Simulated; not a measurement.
**How far PBE and r2SCAN part for Cr, tensor shear ε_yz = −0.88 %**

The reference is Cr in the bcc (W type) structure (space group Im-3m, No. 229; a = 2.849 Å; not spin-polarised; relaxed with 0.1 eV smearing). Axes: x, y, z lie along the cube axes.

(Cell as relaxed with PBE.)

Levels (PAW): PBE (420 eV, no spin-orbit coupling); r2SCAN (500 eV, without spin-orbit coupling).

Each level relaxes its own structure.

```json
[
 {"base": "volume per atom", "PBE": "11.56 Å³", "r2SCAN": "11.33 Å³"},
 {"base": "lattice parameter a", "PBE": "2.849 Å", "r2SCAN": "2.830 Å"},
 {"base": "band gap", "PBE": "zero", "r2SCAN": "zero"}
]
```

The change: a pure shear with ε_yz = ε_zy = -0.0088; the atoms relax in the strained cell.

```csv
quantity,PBE,r2SCAN
shortest interatomic distance,2.452 Å,2.436 Å
energy relative to the base (free energy F),+1.1 meV/atom,+1.2 meV/atom
"pressure (mean of the normal stresses, compression positive)",0.1 GPa,0.1 GPa
band gap,zero,zero
```

PBE's shortest interatomic distance lies 0.016 Å above r2SCAN's (0.7 %); the two agree on the pressure and band gap. Neither level is exact; r2SCAN is the comparison here, not a measurement.

Whether these cells are dynamically stable was not tested. Starting moments died away, wholly or in part, for the base; another magnetic solution may exist. All final runs are without spin polarisation. Real Cr is antiferromagnetic at low temperature and ambient pressure, an order that this cell doesn't hold.
